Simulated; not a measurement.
## ZrSe2 under a change: x(Ge) = 0.25, 12 atoms, P2_1/m

Take ZrSe2 in the CdI2 type structure (space group P-3m1, No. 164; a = 3.735 Å, c = 6.032 Å; layered, stacked along the Cartesian z axis) as the base.

The other end (x = 1) is ZrGe₂ (space group P-3m1, No. 164; a hypothetical phase, not in the database extracts checked): 19.78 Å³/atom, gap zero; this end may not be an ambient phase.

The change: Ge replaces 25.0 % of the Se, ordered in a cell of 12 atoms (starting symmetry P2_1/m) and fully relaxed.

Calculations: Kohn–Sham DFT with the PBE-D3(BJ) functional, run with PAW and 420 eV plane waves, without spin-orbit coupling. Settings: 8×7×8 k-points, 0.05 eV Fermi–Dirac smearing, for the changed cell.

- Volume per atom: 22.86 Å³ (base 24.29 Å³)
- Density: 5.96 g/cm³ (base 5.68 g/cm³)
- Shortest interatomic distance: 266.6 pm (base 268.4 pm)
- Band gap: zero (base zero)
- Mixing energy: +0.13 eV/atom (to 0.01 eV only: unlike meshes or grids) (against an end that may be hypothetical)
- Deviation of the volume from the linear (Vegard-type) interpolation: -1.3 %

Final structure:

```yaml
crystal:
  lattice:
    - [5.95160, 0.00000, 0.00000]
    - [0.00000, 7.31956, 0.00000]
    - [-0.15340, 0.00000, 6.29692]
  atoms:
    - { symbol: Zr, position: [0.99486, 0.75000, 0.99025] }
    - { symbol: Zr, position: [0.00514, 0.25000, 0.00975] }
    - { symbol: Zr, position: [0.00000, 0.00000, 0.50000] }
    - { symbol: Zr, position: [0.00000, 0.50000, 0.50000] }
    - { symbol: Se, position: [0.71544, 0.75000, 0.65292] }
    - { symbol: Ge, position: [0.70076, 0.25000, 0.64974] }
    - { symbol: Se, position: [0.72323, 0.99984, 0.15872] }
    - { symbol: Se, position: [0.72323, 0.50016, 0.15872] }
    - { symbol: Se, position: [0.27677, 0.00016, 0.84128] }
    - { symbol: Se, position: [0.27677, 0.49984, 0.84128] }
    - { symbol: Se, position: [0.28456, 0.25000, 0.34708] }
    - { symbol: Ge, position: [0.29924, 0.75000, 0.35026] }
```

Each cell is one ordered arrangement of few atoms, which overstates ordering effects compared with a random alloy. Whether these cells are dynamically stable was not tested. The final runs are not spin-polarised. Zr2GeSe3 and ZrGe2 have a high density of states at the Fermi level and may be magnetic at this level. Gaps under 0.05 eV, about the width of the smearing, are given as zero. The program warned that a D3 coordination switch lies within reach, so dispersion energies are less smooth here. The zero or small gap of ZrSe2 can change with the level of theory.
